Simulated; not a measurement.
Starting structure for a constructed model of the (111)A surface of zinc-blende CdTe, Cd-terminated, 2x2 Si adatom at T4 (bottom of the slab: 2 H on 4 bottom sites).

```yaml
crystal:
  lattice:
    - [9.36209, 0.00000, 0.00000]
    - [-4.68105, 8.10781, 0.00000]
    - [0.00000, 0.00000, 32.00000]
  atoms:
    - { symbol: Te, position: [0.00000, 0.00000, 0.30772] }
    - { symbol: Te, position: [0.50000, 0.00000, 0.30772] }
    - { symbol: Te, position: [0.00000, 0.50000, 0.30772] }
    - { symbol: Te, position: [0.50000, 0.50000, 0.30772] }
    - { symbol: Cd, position: [0.33333, 0.16667, 0.33758] }
    - { symbol: Cd, position: [0.83333, 0.16667, 0.33758] }
    - { symbol: Cd, position: [0.33333, 0.66667, 0.33758] }
    - { symbol: Cd, position: [0.83333, 0.66667, 0.33758] }
    - { symbol: Te, position: [0.33333, 0.16667, 0.42716] }
    - { symbol: Te, position: [0.83333, 0.16667, 0.42716] }
    - { symbol: Te, position: [0.33333, 0.66667, 0.42716] }
    - { symbol: Te, position: [0.83333, 0.66667, 0.42716] }
    - { symbol: Cd, position: [0.16667, 0.33333, 0.45702] }
    - { symbol: Cd, position: [0.66667, 0.33333, 0.45702] }
    - { symbol: Cd, position: [0.16667, 0.83333, 0.45702] }
    - { symbol: Cd, position: [0.66667, 0.83333, 0.45702] }
    - { symbol: Te, position: [0.16667, 0.33333, 0.54659] }
    - { symbol: Te, position: [0.66667, 0.33333, 0.54659] }
    - { symbol: Te, position: [0.16667, 0.83333, 0.54659] }
    - { symbol: Te, position: [0.66667, 0.83333, 0.54659] }
    - { symbol: Cd, position: [0.00000, 0.00000, 0.57645] }
    - { symbol: Cd, position: [0.50000, 0.00000, 0.57645] }
    - { symbol: Cd, position: [0.00000, 0.50000, 0.57645] }
    - { symbol: Cd, position: [0.50000, 0.50000, 0.57645] }
    - { symbol: Te, position: [0.00000, 0.00000, 0.66603] }
    - { symbol: Te, position: [0.50000, 0.00000, 0.66603] }
    - { symbol: Te, position: [0.00000, 0.50000, 0.66603] }
    - { symbol: Te, position: [0.50000, 0.50000, 0.66603] }
    - { symbol: Cd, position: [0.33333, 0.16667, 0.69589] }
    - { symbol: Cd, position: [0.83333, 0.16667, 0.69589] }
    - { symbol: Cd, position: [0.33333, 0.66667, 0.69589] }
    - { symbol: Cd, position: [0.83333, 0.66667, 0.69589] }
    - { symbol: H, position: [0.00000, 0.00000, 0.25303] }
    - { symbol: H, position: [0.50000, 0.50000, 0.25303] }
    - { symbol: Si, position: [0.50000, 0.00000, 0.74697] }
```

All values below come from PBE (plane waves to 420 eV, PAW).

Slab: 35 atoms, 15.8 Å thick at the start with caps and adatoms; k 3x3x1, smearing 0.025 eV, dipole-corrected; 8 atoms held, the rest relaxed; start symmetry kept, larger cells not searched; no spin (no spin-polarised run to compare, though such a face may carry moments), no spin-orbit, no U. Held atoms (counted from 1): 9, 10, 11, 12, 13, 14, 15, 16.

Task: Which atoms move most when this structure relaxes, how far, and what energy is gained?

Result: the energy falls by 2.64 eV; 3 Cd–Si bonds formed. In PBE it is, or lies within 0.01 eV a 1x1 cell of, the lowest of the 2 structures of its composition computed so far; subsurface sites and larger cells were not tried. Moves over a fifth of the largest (Å, atoms counted from 1):

| atom | Δx | Δy | Δz |
|---|---|---|---|
| Te26 | 0.00 | 0.00 | -0.67 |
| Cd22 | 0.00 | 0.00 | -0.65 |
| Cd32 | 0.00 | 0.00 | -0.56 |
| H33 | 0.05 | -0.02 | 0.42 |
| H34 | 0.04 | -0.03 | 0.42 |
| Si35 | 0.00 | 0.00 | -0.39 |
| Cd29 | 0.27 | -0.16 | 0.18 |
| Cd30 | -0.27 | -0.16 | 0.18 |
| Cd31 | 0.00 | 0.32 | 0.18 |
| Te1 | -0.04 | 0.02 | 0.35 |
| Te4 | -0.03 | 0.02 | 0.35 |
| Cd6 | -0.28 | 0.17 | 0.00 |
| Cd7 | -0.28 | 0.16 | 0.00 |
| Te3 | 0.03 | -0.02 | -0.30 |
| Te2 | 0.03 | -0.02 | -0.29 |
| Cd8 | 0.24 | -0.14 | 0.02 |
| Cd5 | 0.22 | -0.13 | 0.00 |
| Te25 | 0.00 | 0.11 | 0.21 |
| Te27 | 0.10 | -0.06 | 0.21 |
| Te28 | -0.09 | -0.06 | 0.21 |
| Cd21 | 0.00 | 0.06 | 0.18 |
| Cd24 | -0.05 | -0.03 | 0.18 |
| Cd23 | 0.05 | -0.03 | 0.17 |

Path of the relaxation:

```csv
step,E − E_final (eV)
1,2.637
2,1.664
3,0.623
4,0.154
5,0.009
6,0.001
7,0.000
8,0.000
```
